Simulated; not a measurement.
**HgTe under a change: isotropic strain +0.98 %**

Start from HgTe in the zinc blende structure (space group F-43m, No. 216; a = 6.5099 Å).

Perturbation: every lattice vector is stretched by 0.98 %; the atoms relax in the strained cell.

Level of theory: PBEsol (plane waves to 420 eV, PAW, no SOC), earlier PAW set. Γ-centred 9×9×9 mesh, Fermi–Dirac width 0.05 eV.

The volume per atom increases by 1.02 Å³ (34.49 Å³ → 35.51 Å³) and the space group remains F-43m (No. 216). The shortest interatomic distance rises by 0.0276 Å, from 2.819 Å to 2.846 Å and the energy grows by 3.8 meV/atom. The pressure goes from zero to -1.1 GPa and the band gap remains zero.

A case with no gap was solved on a k-mesh chosen for an insulator, which is coarse for it. With Hg and Te present, leaving out spin-orbit coupling can change the band edges. Stability against distortions was not tested. All final runs are without spin polarisation. The zero gap itself is a property of the material: zinc blende HgTe is a semimetal with inverted bands, whose highest filled and lowest empty levels touch at Γ.

The program is a quantum-chemistry and plane-wave code.
